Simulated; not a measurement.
Density of states of AlAs (F-43m) below the valence band maximum, r2SCAN with spin-orbit coupling, rigid bands run with an electronic-structure code; cell volume 45.8 Å³.

| energy from edge (eV) | 10⁻³ states/eV/cell |
|---|---|
| 0.006 | 18.4 |
| 0.031 | 49.5 |
| 0.056 | 75.3 |
| 0.081 | 103 |
| 0.106 | 134 |
| 0.131 | 166 |
| 0.156 | 198 |
| 0.181 | 230 |
| 0.206 | 261 |
| 0.231 | 292 |
| 0.256 | 321 |
| 0.281 | 350 |
| 0.319 | 397 |
| 0.344 | 425 |
| 0.369 | 452 |
| 0.394 | 478 |
| 0.419 | 503 |
| 0.444 | 529 |
| 0.469 | 555 |
| 0.494 | 581 |
| 0.519 | 607 |
| 0.544 | 634 |
| 0.569 | 661 |
| 0.594 | 690 |

What effective density of states at 300 K does this give (∫ g(E) exp(−E/k_BT) dE, both spins, divided by the cell's size)?

2.4e19 cm⁻³, a density-of-states mass of 0.96 mₑ, valleys and band degeneracy included.

Geometry: cell and atoms relaxed with r2SCAN.
